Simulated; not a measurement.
```yaml
crystal:
  lattice:
    - [4.38244, 0.00000, 0.00000]
    - [-2.19122, 3.79530, 0.00000]
    - [0.00000, 0.00000, 28.62020]
  atoms:
    - { symbol: Cd, position: [0.00000, 0.00000, 0.99997] }
    - { symbol: Se, position: [0.00000, 0.00000, 0.09387] }
    - { symbol: Cd, position: [0.66667, 0.33333, 0.12489] }
    - { symbol: Se, position: [0.66667, 0.33333, 0.21872] }
    - { symbol: Cd, position: [0.33333, 0.66667, 0.24993] }
    - { symbol: Se, position: [0.33333, 0.66667, 0.34383] }
    - { symbol: Cd, position: [0.66667, 0.33333, 0.37495] }
    - { symbol: Se, position: [0.66667, 0.33333, 0.46884] }
    - { symbol: Cd, position: [0.33333, 0.66667, 0.49997] }
    - { symbol: Se, position: [0.33333, 0.66667, 0.59387] }
    - { symbol: Cd, position: [0.66667, 0.33333, 0.62489] }
    - { symbol: Se, position: [0.66667, 0.33333, 0.71872] }
    - { symbol: Cd, position: [0.00000, 0.00000, 0.74993] }
    - { symbol: Se, position: [0.00000, 0.00000, 0.84383] }
    - { symbol: Cd, position: [0.66667, 0.33333, 0.87495] }
    - { symbol: Se, position: [0.66667, 0.33333, 0.96884] }
```

Calculation: PBE (plane waves to 420 eV, PAW). No spin–orbit coupling; PBE gaps are too small against experiment. Its k-point mesh 9×9×2, Fermi–Dirac width 0.01 eV.

Task: Which polytype is this, and how does it compare with the cubic form?

Result: CdSe 8H (hchhhchh), stacking ACBCBCAC, hexagonality 75 %, space group P6_3mc (a stacking that need not occur in nature); +0.8 meV/atom against 3C, layer spacing over a = 0.8163 (ideal 0.8165).
